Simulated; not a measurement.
Bond-angle distributions (per cent of the angles at each element, bins of 10°) of a relaxed model of hydrogenated amorphous carbon (C₆₀H₈) at 1.86 g/cm³. Method: PBE, scalar-relativistic without spin-orbit coupling (plane waves to 420 eV, PAW).

A CHGNet melt-quench gave the starting glass, which DFT then relaxed. The hot cell started wider than the set density and was brought back towards it in steps. It is the lowest in DFT energy of 2 quenches. It is a model cell: composition and starting density were chosen by hand, and all elements were melted together. No dispersion term was used. A short ab initio anneal came between quench and relaxation. Its density started from a set value of 1.86 and ended at 1.86 g/cm³. The simulated quench (nominally 320 K/ps over its main leg) is rapid and tends to freeze in more defects than a deposited or slowly cooled glass has. Values belong to this one cell and scatter from quench to quench. The volume was held where the preparation left it, at a PBE pressure of 5.1 GPa. Stress components on the final sampling reach 9.9 GPa. On a 2×2×2 Γ-centred mesh force components of up to 0.34 eV/Å stay, since the relaxation ran on one k-point at (1/4, 1/4, 1/4).

Bonds are counted up to C-C 1.70 Å, C-H 1.30 Å, H-H 0.90 Å.

```
angle (°)  at C
---------  ----
50-60         0
60-70         0
70-80         0
80-90         0
90-100        0
100-110      23
110-120      38
120-130      25
130-140      11
140-150       2
150-160       1
160-170       0
170-180       0
```

They go with these counts of neighbours within the cut-offs, cation contacts included: C mean 3.0, most often 3.
